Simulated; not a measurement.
## NaNbO3: pressure series

Consider NaNbO₃ in the cubic perovskite structure (space group Pm-3m, No. 221; a = 3.948 Å; a model cell).

Cell and atoms are relaxed at each pressure.

The values are results of r2SCAN, PAW, 500 eV (no SOC), not measurements.

Candidates:
(a) pressure 4.2 GPa
(b) pressure 60 GPa
(c) pressure 9 GPa

For the base:

| Quantity | Result |
|---|---|
| Band gap | 2.09 eV |

Problem. Order them by band gap, highest first.

Solution. (b) pressure 60 GPa (2.57 eV), (c) pressure 9 GPa (2.19 eV), (a) pressure 4.2 GPa (2.14 eV)

Load acts through the strain it causes; cell and atoms are relaxed under it. Whether these cells are dynamically stable was not tested. Competing high-pressure phases were not computed. Many cubic perovskites are stable only at high temperature; tilts and polar distortions were not tested.
